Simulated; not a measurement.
## (Pb,Sn)Se: PbSnSe2

A 16-atom cell of (Pb,Sn)Se started in the rock salt structure, site fractions Pb 0.500, Sn 0.500, short-range order -0.33 in the first shell of the mixed sites (0 is random, a negative value favours unlike neighbours), space group P4/mmm at the end, an ordered arrangement that its symmetry holds.

The mixing enthalpy is taken against the end members in the rock salt type (which need not be the stable form of SnSe), relaxed in the same cell and mesh, with SnSe held in the symmetric form, which may not be a minimum.

Computed with PBE (plane waves to 420 eV, PAW). Spin–orbit coupling is left out; with elements this heavy it can move edges by tenths of an eV. Its k-point mesh 4×4×4, Fermi–Dirac width 0.01 eV.

The volume per atom is 29.02 Å³ and the Pb–Se bonds is 3.073 Å on average, from 3.072 to 3.073 (24). The Se–Sn bonds is 3.073 Å on average, from 3.072 to 3.073 (24). The mixing enthalpy per site of the mixed sublattice comes out as 12 meV. The departure of the mean lattice parameter from Vegard's line is under 0.15 %, inside the noise of the relaxations and the PBE gap over the mesh and listed points off it is closed or nearly so.

```yaml
crystal:
  lattice:
    - [0.00000, 6.14472, 6.14660]
    - [6.14660, 0.00000, 6.14660]
    - [6.14660, 6.14472, 0.00000]
  atoms:
    - { symbol: Pb, position: [0.00000, 0.00000, 0.00000] }
    - { symbol: Sn, position: [0.00000, 0.00000, 0.50000] }
    - { symbol: Pb, position: [0.00000, 0.50000, 0.00000] }
    - { symbol: Sn, position: [0.00000, 0.50000, 0.50000] }
    - { symbol: Sn, position: [0.50000, 0.00000, 0.00000] }
    - { symbol: Pb, position: [0.50000, 0.00000, 0.50000] }
    - { symbol: Sn, position: [0.50000, 0.50000, 0.00000] }
    - { symbol: Pb, position: [0.50000, 0.50000, 0.50000] }
    - { symbol: Se, position: [0.25000, 0.25000, 0.25000] }
    - { symbol: Se, position: [0.25000, 0.25000, 0.75000] }
    - { symbol: Se, position: [0.25000, 0.75000, 0.25000] }
    - { symbol: Se, position: [0.25000, 0.75000, 0.75000] }
    - { symbol: Se, position: [0.75000, 0.25000, 0.25000] }
    - { symbol: Se, position: [0.75000, 0.25000, 0.75000] }
    - { symbol: Se, position: [0.75000, 0.75000, 0.25000] }
    - { symbol: Se, position: [0.75000, 0.75000, 0.75000] }
```
